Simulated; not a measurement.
Start of a relaxation of zinc blende AlAs, (111) cell, strained to GaP (held in plane at the lattice of GaP):

```
CELL_PARAMETERS angstrom
      3.89351     0.00000     0.00000
     -1.94675     3.37188     0.00000
      0.00000     0.00000    10.18373
ATOMIC_POSITIONS crystal
  Al 0.00000 0.00000 0.00000
  As 0.00000 0.00000 0.25000
  Al 0.33333 0.66667 0.33333
  As 0.33333 0.66667 0.58333
  Al 0.66667 0.33333 0.66667
  As 0.66667 0.33333 0.91667
```

The numbers are results of PBE (plane waves to 420 eV, PAW), not measurements. No spin–orbit coupling. Its k-point mesh 9×9×3, Fermi–Dirac width 0.01 eV.

Held fixed: cell quantities a, b, angles; free forces relaxed under 0.01 eV/Å.

What does it relax into, and how much energy is released?

The energy falls by 0.058 eV, and the end has space group R3m, which the start had and the run cannot lower.

```
CELL_PARAMETERS angstrom
      3.89351     0.00000     0.00000
     -1.94675     3.37188     0.00000
      0.00000     0.00000    10.12226
ATOMIC_POSITIONS crystal
  Al 0.00000 0.00000 0.00299
  As 0.00000 0.00000 0.24701
  Al 0.33333 0.66667 0.33632
  As 0.33333 0.66667 0.58035
  Al 0.66667 0.33333 0.66965
  As 0.66667 0.33333 0.91368
```
